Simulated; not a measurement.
We look at the energy change from cell B to cell A (net 2 Ag added, other atoms rearranged, in a slab cell with four atoms a plane). Reaction: cell B + 2 Ag (fcc) → cell A. The sign is products less reactants.

Cell A: a slab of Ag (fcc, Fm-3m) cut along (110), 30 atoms, rectangular cell of 8.30 × 5.87 Å (48.7 Å²), symmetry Pmm2 within 0.02 Å, 10.0 Å thick under 16 Å of vacuum, in-plane vectors held at the crystal's; planes from bottom to top: Ag4 × 7 | Ag2; 2 Ag missing from the crystal's sites; spin state with PBE: run without spin, k-point mesh 5×6×1.
```
Ag
1.0
    8.29571     0.00000     0.00000
    0.00000     5.86595     0.00000
    0.00000     0.00000    26.26542
Ag
30
Direct
  0.24992   0.25000   0.30836
  0.75008   0.25000   0.30836
  0.24992   0.75000   0.30836
  0.75008   0.75000   0.30836
  0.00000   0.00000   0.35967
  0.50000   0.00000   0.35920
  0.00000   0.50000   0.35967
  0.50000   0.50000   0.35920
  0.24928   0.25000   0.41728
  0.75072   0.25000   0.41728
  0.24928   0.75000   0.41728
  0.75072   0.75000   0.41728
  0.00000   0.00000   0.47236
  0.50000   0.00000   0.47169
  0.00000   0.50000   0.47236
  0.50000   0.50000   0.47169
  0.25300   0.25000   0.52789
  0.74700   0.25000   0.52789
  0.25300   0.75000   0.52789
  0.74700   0.75000   0.52789
  0.00000   0.00000   0.58171
  0.50000   0.00000   0.58578
  0.00000   0.50000   0.58171
  0.50000   0.50000   0.58578
  0.25368   0.25000   0.63894
  0.74632   0.25000   0.63894
  0.25368   0.75000   0.63894
  0.74632   0.75000   0.63894
  0.00000   0.00000   0.68923
  0.00000   0.50000   0.68923
```

Cell B: a slab of Ag (fcc, Fm-3m) cut along (110), 28 atoms, rectangular cell of 8.30 × 5.87 Å (48.7 Å²), symmetry Pmmm within 0.02 Å, 8.6 Å thick under 16 Å of vacuum, in-plane vectors held at the crystal's; planes from bottom to top: Ag4 × 7; all atoms within 0.5 Å of the crystal's sites, so no reconstruction; spin state with PBE: run without spin, k-point mesh 5×6×1.
```yaml
crystal:
  lattice:
    - [8.29571, 0.00000, 0.00000]
    - [0.00000, 5.86595, 0.00000]
    - [0.00000, 0.00000, 24.79893]
  atoms:
    - { symbol: Ag, position: [0.00000, 0.00000, 0.32584] }
    - { symbol: Ag, position: [0.50000, 0.00000, 0.32584] }
    - { symbol: Ag, position: [0.00000, 0.50000, 0.32584] }
    - { symbol: Ag, position: [0.50000, 0.50000, 0.32584] }
    - { symbol: Ag, position: [0.25000, 0.25000, 0.38034] }
    - { symbol: Ag, position: [0.75000, 0.25000, 0.38034] }
    - { symbol: Ag, position: [0.25000, 0.75000, 0.38034] }
    - { symbol: Ag, position: [0.75000, 0.75000, 0.38034] }
    - { symbol: Ag, position: [0.00000, 0.00000, 0.44152] }
    - { symbol: Ag, position: [0.50000, 0.00000, 0.44152] }
    - { symbol: Ag, position: [0.00000, 0.50000, 0.44152] }
    - { symbol: Ag, position: [0.50000, 0.50000, 0.44152] }
    - { symbol: Ag, position: [0.25000, 0.25000, 0.50000] }
    - { symbol: Ag, position: [0.75000, 0.25000, 0.50000] }
    - { symbol: Ag, position: [0.25000, 0.75000, 0.50000] }
    - { symbol: Ag, position: [0.75000, 0.75000, 0.50000] }
    - { symbol: Ag, position: [0.00000, 0.00000, 0.55848] }
    - { symbol: Ag, position: [0.50000, 0.00000, 0.55848] }
    - { symbol: Ag, position: [0.00000, 0.50000, 0.55848] }
    - { symbol: Ag, position: [0.50000, 0.50000, 0.55848] }
    - { symbol: Ag, position: [0.25000, 0.25000, 0.61966] }
    - { symbol: Ag, position: [0.75000, 0.25000, 0.61966] }
    - { symbol: Ag, position: [0.25000, 0.75000, 0.61966] }
    - { symbol: Ag, position: [0.75000, 0.75000, 0.61966] }
    - { symbol: Ag, position: [0.00000, 0.00000, 0.67416] }
    - { symbol: Ag, position: [0.50000, 0.00000, 0.67416] }
    - { symbol: Ag, position: [0.00000, 0.50000, 0.67416] }
    - { symbol: Ag, position: [0.50000, 0.50000, 0.67416] }
```

Reference: Ag (fcc, Fm-3m), 4 atoms in the cell, the relaxed perfect crystal repeated, atoms not moved again, k-point mesh 5×6×24 on the run's own vectors.

All numbers come from an electronic-structure code, plane waves with PAW, the program's default PAW set, cutoff 420 eV, 500 eV for r2SCAN. The structures are at rest with PBE, within the held lattices; other levels are single points on them. Neutral cells; Fermi-Dirac smearing of at most 0.10 eV in the solids, energies taken to zero width. The lattices are those relaxed with PBE, so at other levels the solids can be strained, which adds to the spread. Larger cells are relaxed from a start prepared with the learned potential CHGNet, on a coarser mesh till forces fall under 0.03 eV/Å, which some starts already meet. A dispersion term (D3(BJ), or D4 for r2SCAN) was computed beside these levels and is taken off wherever the name lacks it. Nuclei at rest; no vibrational terms. No structure search was made; lower ones may exist. Values are for these cell sizes. Cell A has symmetry Pmm2 within 0.02 Å and got no random move, so less symmetric positions, which may lie lower, weren't tried.

Q: Give the value at the level PBE.

A: 0.05 eV, for cell B + 2 Ag (fcc) → cell A.

Q: How does the value move with the functional?

A: 
```tsv
Method	value (eV)	less PBE
r2SCAN	0.05	0.00
```

The levels shown span only 0.00 eV, too little to tell them apart.
